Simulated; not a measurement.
Start from CoAs3 (space group Im-3, No. 204; a = 8.151 Å; non-magnetic). Axes: x, y, z lie along the cube axes.

Level of theory: PBEsol/PAW, no SOC.

Strains are applied to the cell and any free atomic positions relax; under biaxial strain the out-of-plane vector relaxes too; under stress the whole cell relaxes.

One change was made to it. Results:

| quantity | base | after |
|---|---|---|
| energy relative to the base (free energy F) | 0 meV/atom | +12 meV/atom |
| volume per atom | 16.92 Å³ | 16.46 Å³ |

Problem. Which of these changes matches the shifts?
(A) isotropic strain +2.11 %
(B) biaxial strain −1.27 %, plane normal [110], relaxed out of plane
(C) biaxial strain −1.99 %, plane normal [111], relaxed out of plane
(D) uniaxial stress, 1 GPa compression along z

Solution. C, biaxial strain −1.99 %, plane normal [111], relaxed out of plane. For comparison, the energy relative to the base in the other runs: biaxial strain −1.27 %, plane normal [110], relaxed out of plane gives +4.9 meV/atom; isotropic strain +2.11 % gives +25 meV/atom; uniaxial stress, 1 GPa compression along z gives +0.2 meV/atom.

Beyond what the load breaks, stability against distortions was not tested. Seeded moments were not kept for the base. All final runs are without spin polarisation.
